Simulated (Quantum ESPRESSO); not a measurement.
# Several settings converged on ZnTe (F-43m, 2 atoms in the cell)

```xyz
2
Lattice="-3.0408 0.0000 3.0408 0.0000 3.0408 3.0408 -3.0408 3.0408 0.0000" Properties=species:S:1:pos:R:3 pbc="T T T"
Zn     0.0000     0.0000     0.0000
Te    -1.5204     1.5204     1.5204
```

Base method: PBE, SSSP 1.1.2 efficiency (PBE) pseudopotentials (plane waves; Quantum ESPRESSO 7.5).

Base settings: ecutwfc = 50 Ry; ecutrho = 400 Ry; occupations = smearing; smearing = fd; degauss = 0.0036749 Ry; potentials = {Zn: Zn_pbe_v1.uspp.F.UPF, Te: Te_pbe_v1.uspp.F.UPF}; K_POINTS = automatic 3 3 3 0 0 0; conv_thr = 1e-11 Ry.

**Zone-centre phonons against the cutoff**

In this ladder: occupations = fixed; smearing = default; degauss = default; nbnd = 21; ph.x.tr2_ph = 1e-14; ph.x.fildyn = dyn.G; ph.x.epsil = true; dynmat.x.fildyn = dyn.G; dynmat.x.asr = simple. Moved along: ecutrho.

The mesh stays at the base's, so the ladder's end is converged at best in this setting alone.

Frequencies are those of the unrelaxed cell, without the LO-TO term of polar crystals.

Only quantities that move along the ladder and can be compared are tabulated; the gap is left out on so coarse a mesh.

```tsv
ecutwfc	highest zone-centre frequency (cm⁻¹)	largest Born charge (mean of the diagonal) (e)	mean ε∞
25 Ry	184.2	4.694	22.775
30 Ry	186.5	4.058	24.487
35 Ry	186.3	3.808	25.048
50 Ry	186.2	3.739	25.114
75 Ry	186.1	3.735	25.103
```

Coarsest ecutwfc that holds the highest zone-centre frequency within 1 cm⁻¹ of the last step, with all finer ones: 30 Ry; the step before is off by 1.9 cm⁻¹.

Coarsest ecutwfc that holds the mean ε∞ within 0.2 of the last step, with all finer ones: 35 Ry; the step before is off by 0.62.

Coarsest ecutwfc that holds the largest Born charge (mean of the diagonal) within 0.02 e of the last step, with all finer ones: 50 Ry; the step before is off by 0.073 e.

**The dielectric constant against the mesh**

In this ladder: occupations = fixed; smearing = default; degauss = default; nbnd = 21; ph.x.tr2_ph = 1e-14; ph.x.trans = false; ph.x.epsil = true; ph.x.zeu = true.

Only quantities that move along the ladder and can be compared are tabulated.

```tsv
K_POINTS	largest Born charge (mean of the diagonal) (e)	mean ε∞
automatic 3 3 3 0 0 0	3.739	25.114
automatic 5 5 5 0 0 0	2.334	12.316
automatic 7 7 7 0 0 0	2.076	9.859
automatic 14 14 14 0 0 0	1.996	8.906
```

Coarsest K_POINTS that holds the largest Born charge (mean of the diagonal) within 0.05 e: not settled: the last two steps still differ by 0.079 e, over half the tolerance, so the ladder does not show it.

Coarsest K_POINTS that holds the mean ε∞ within 0.5 : not settled: the last two steps still differ by 0.95 , over half the tolerance, so the ladder does not show it.

The dielectric constant is not shown to be converged to 2 % within this ladder.

On the base run: the starting cell has typed, rounded lattice constants, without a prior relaxation at this level. Its lattice was rescaled by up to half a per cent. In the base run, with a pressure of about 4 GPa the cell is away from its equilibrium volume at this level.
